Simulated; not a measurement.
```
CELL_PARAMETERS angstrom
      3.88610     0.00000     0.00000
     -1.94305     3.36546     0.00000
      0.00000     0.00000    31.90142
ATOMIC_POSITIONS crystal
  Ga 0.00000 0.00000 0.00007
  P  0.00000 0.00000 0.07517
  Ga 0.66667 0.33333 0.10020
  P  0.66667 0.33333 0.17487
  Ga 0.33333 0.66667 0.19985
  P  0.33333 0.66667 0.27453
  Ga 0.00000 0.00000 0.29968
  P  0.00000 0.00000 0.37474
  Ga 0.33333 0.66667 0.39992
  P  0.33333 0.66667 0.47492
  Ga 0.00000 0.00000 0.50012
  P  0.00000 0.00000 0.57517
  Ga 0.33333 0.66667 0.60020
  P  0.33333 0.66667 0.67484
  Ga 0.66667 0.33333 0.69998
  P  0.66667 0.33333 0.77503
  Ga 0.33333 0.66667 0.80022
  P  0.33333 0.66667 0.87526
  Ga 0.66667 0.33333 0.90029
  P  0.66667 0.33333 0.97493
```

Method: PBE (plane waves to 420 eV, PAW). Spin–orbit coupling is left out; PBE gaps are too small against experiment. Its k-point mesh 9×9×2, Fermi–Dirac width 0.01 eV.

### Question
Which polytype is this, and how does it compare with the cubic form?

### Answer
GaP 10H (hcchhhchhc), stacking ACBABABCBC, hexagonality 60 %, space group P3m1 (a stacking that need not occur in nature); +5.3 meV/atom against 3C, layer spacing over a = 0.8209 (ideal 0.8165).
